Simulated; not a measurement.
Consider Gd in the hcp (Mg type) structure (space group P6_3/mmc, No. 194; a = 3.648 Å, c = 5.834 Å; ferromagnetic).

The values are results of PBE (plane waves to 420 eV, PAW, no SOC), earlier PAW set, not measurements.

For the base:

| Item | Value |
|---|---|
| Largest site moment | 7.37 μB |
| Volume per atom | 33.62 Å³ |

It is then changed as follows: full substitution Gd → Eu, then cell and atoms are relaxed.

Tabulated Pauling electronegativity and covalent radius: Gd 1.20, 1.96 Å; Eu 1.20, 1.98 Å.

### Question
What does the calculation give for the largest site moment and volume per atom after the change?

### Answer
The largest site moment decreases by 0.19 μB, from 7.37 μB to 7.18 μB; the volume per atom goes up by 8.304 Å³ to 41.93 Å³.

The magnetic state is the one reached from the starting moments; the real material's order can differ, and small cells can't hold many antiferromagnetic ones. The state of the 4f shell was not checked for lower solutions. Whether these cells are dynamically stable was not tested. As relaxed here, Eu is a hypothetical phase, not in the database extracts checked.

The program is a code for electronic structure.
